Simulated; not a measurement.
Where the default PAW files enter, the runs use the earlier of the program's two default sets.

```
La2O3
1.0
    3.93078     0.00000     0.00000
   -1.96539     3.40416     0.00000
    0.00000     0.00000     6.11195
La O
2 3
Direct
  0.66667   0.33333   0.75376
  0.33333   0.66667   0.24624
  0.66667   0.33333   0.35411
  0.33333   0.66667   0.64589
  0.00000   0.00000   0.00000
```

Space group of this cell: P-3m1. The cell is taken as given; by r2SCAN its mean pressure is 0.6 GPa.

All values below come from r2SCAN (plane waves, PAW).

The current runs along the normal of the first two printed vectors; no spin-orbit coupling. Scaled by the factor s: both lengths across the current (ions clamped). Meshes 12×12×6 and 12×12 across the current in all rows.

```json
[
 {"s": "0.98", "mean pressure (GPa)": "7.4", "slowest mid-gap decay constant κ (1/Å)": "0.431"},
 {"s": "1.00", "mean pressure (GPa)": "0.6", "slowest mid-gap decay constant κ (1/Å)": "0.419"},
 {"s": "1.02", "mean pressure (GPa)": "-4.9", "slowest mid-gap decay constant κ (1/Å)": "?"}
]
```

**Question.** Take the slope of the slowest mid-gap decay constant κ against ln s from the two given rows, extrapolate to s = 1.02, and say what the run there gives.

**Answer.** Slope = (0.431 − 0.419) / ln 0.98 = -0.594 1/Å. The line gives 0.419 + (-0.594) × ln 1.02 = 0.407 1/Å. The run gives 0.400 1/Å, 0.007 1/Å under the line, 62 % of the predicted step. The slowest state changes its place along the series: at s = 1.00 and 1.02 it lies at the centre of the zone across the current, but at s = 0.98 κ there is 0.441 1/Å and a state at another wavevector decays more slowly. The two given rows thus belong to different branches, and their slope is too flat for the one at the centre.
